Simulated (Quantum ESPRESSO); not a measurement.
## Relaxation of cell and atoms of AgIr (P-6m2, 2 atoms in the cell) at several settings

```
AgIr
1.0
    2.75735     0.00000     0.00000
   -1.37868     2.38794     0.00000
    0.00000     0.00000     4.89301
Ag Ir
1 1
Direct
  0.00000   0.00000   0.50000
  0.66667   0.33333   0.00000
```

Base: LDA (PW92), PseudoDojo standard norm-conserving (LDA) pseudopotentials in Quantum ESPRESSO 7.5. Its settings: ecutwfc = 90 Ry; occupations = smearing; smearing = cold; degauss = 0.0036749 Ry; potentials = {Ag: Ag.upf, Ir: Ir.upf}; K_POINTS = automatic 9 9 5 0 0 0; conv_thr = 1e-10 Ry; mixing_beta = 0.5. Starting volume 16.11 Å³ per atom.

Each line gives the change from the base single point and the result:

- calculation: scf → vc-relax; tprnfor: true → default; tstress: true → default: pressure -0.01 GPa; final cell a = 2.6932 Å, b = 2.6932 Å, c = 4.7381 Å, α = 90.00°, β = 90.00°, γ = 120.00°; final volume per atom 14.88 Å³; relaxation steps 4; free energy against the base single point -65.6 meV/atom.
- calculation: scf → vc-relax; tprnfor: true → default; tstress: true → default; ecutwfc: 90 Ry → 54 Ry: pressure -21.71 GPa; final cell a = b = 2.642 Å, c = 4.620 Å, α = β = 90.00°, γ = 120.00°; final volume per atom 13.97 Å³; relaxation steps 3; free energy against the base single point 548.2 meV/atom (across different cutoffs). This is a basis artefact, not a relaxed state of AgIr: vc-relax keeps the plane-wave set of the starting cell, and the closing single point rebuilds it at the final cell. At 54 Ry the basis is far from converged, so the cell shrinks too far and a large pressure shows up at the end.

The starting cell comes from a database of computed structures (which also holds hypothetical and non-ambient phases and stackings), without a prior relaxation at this level. Spin polarisation is off.
